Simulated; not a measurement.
The parent structure is GaN in the wurtzite structure (space group P6_3mc, No. 186; a = 3.219 Å, c = 5.244 Å). Axes: x lies along a and z along c of the hexagonal cell.

(Cell as relaxed with PBE.)

Levels (PAW, earlier PAW set): PBE (420 eV, without spin-orbit coupling); r2SCAN (500 eV, no spin-orbit coupling).

Each level relaxes its own structure.

| base | PBE | r2SCAN |
|---|---|---|
| volume per atom | 11.76 Å³ | 11.37 Å³ |
| lattice parameter a | 3.219 Å | 3.183 Å |
| band gap | 1.71 eV | 2.35 eV |

One thing is altered: uniaxial stress, 1 GPa compression along x, with the cell and atoms free to relax against it.

| quantity | PBE | r2SCAN |
|---|---|---|
| shift of the gap caused by the change | -0.01 eV | -0.01 eV |
| band gap | 1.70 eV | 2.34 eV |
| gap character | direct at Γ | direct at Γ |
| strain response (xx, yy, zz) | (−0.36, +0.11, +0.06) % | (−0.33, +0.10, +0.05) % |

PBE's band gap lies 0.64 eV below r2SCAN's; the two agree on the shift of the gap caused by the change and gap character. Neither level is exact; r2SCAN is the comparison here, not a measurement.

Beyond what the load breaks, stability against distortions was not tested. k-point labels follow each cell's own Brillouin zone.
